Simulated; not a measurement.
A computed series for CdGa2Te4: response to strain

The reference is CdGa2Te4 (space group I-4, No. 82; a = 6.1049 Å, c = 11.7879 Å).

Strains are applied to the cell and any free atomic positions relax.

The values are results of PBEsol/PAW, no spin-orbit coupling, not measurements.

Notes on the quantities. pressure: mean of the normal stresses, compression positive.

```tsv
isotropic strain (%)	pressure (GPa)
0	0.0
0.75	-0.6
1.5	-1.2
2.25	?
3	-2.2
```

Task: Fit P = P₀ − Bδ + Cδ² with δ = (1 + ε)³ − 1 to the rows shown and predict the withheld row.

Result: Least squares on the printed values gives P₀ = 0.0 GPa, B = 28.5 GPa (at held cell shape), C = 50.2 GPa (largest residual 0.0 GPa); this predicts -1.7 GPa, and the run gives -1.7 GPa, in agreement.

Whether these cells are dynamically stable was not tested.
